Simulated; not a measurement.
## TlBiS2: band gap against strain

TlBiS2 (R-3m, 26.133 Å³/atom and stress up to 0.01 GPa in the relaxed cell, c along z) under a strain ε along a direction in the basal plane (axis x), the other axes held. PBEsol in a plane-wave DFT program (PAW, default set), 420 eV, 9×9×9 Γ-centred mesh, Fermi-Dirac smearing 0.05 eV; ions are relaxed, or left where forces stay under 0.02 eV/Å, within the symmetry of each cell. Gaps are the smallest over the k-mesh and a band path, without spin-orbit coupling; in all rows the valence edge lies at Γ and the conduction edge at Γ.

Here s stands for strain and Eg for gap.

| strain (%) | gap (eV) |
|---|---|
| 0.00 | 0.154 |
| 0.60 | 0.164 |
| 1.20 | 0.172 |
| 1.80 | 0.178 |
| 3.00 | ? |

Fit Eg of the 4 rows that show it with a straight line. Means: s 0.90000, Eg 0.1670. About the means, the sum of products is 0.024000 and the sum of squares of s is 1.8000; the slope is their ratio. Least squares gives Eg = 0.1550 + 0.01333·s. Residuals (row less fit): -0.0010, 0.0010, 0.0010, -0.0010; standard error 0.0014 (degrees of freedom: 2). Over these rows the gap moves by 1.3 ± 0.1 eV per unit strain.

Task: What does the fit predict for Eg at s = 3.00, and how far is the calculated value from it?

Result: Eg = 0.1550 + 0.01333 × 3.0 = 0.1950 eV. The calculation gives 0.187 eV, 0.0080 eV below the prediction (24.2 % of the range of Eg in the table). The row lies outside the fitted rows, so this is an extrapolation. From the scatter of the fitted rows alone, a prediction at this place has a standard error of 0.0027 eV, so the miss is 3.0 times that.

A polynomial of degree 2 through the 5 other runs of the series gives 0.186 there, so most of the miss is curvature that the fit leaves out. With Pb, Bi, Tl or Hg spin-orbit coupling changes such a gap by tenths of an eV to over 1 eV. The start is a measured cell from the literature; how it stands against other phases or cation orders wasn't checked. Spin-orbit coupling is left out, which can shift this property for TlBiS2. Rows are the converged runs of the series near zero and its far end, less any whose ions stayed unrelaxed beside relaxed ones; series whose fitted rows scatter by over a few per cent of the range, as at a crossing or softening among them, aren't shown in this form. Most that stay on the fit to the last digits aren't either.
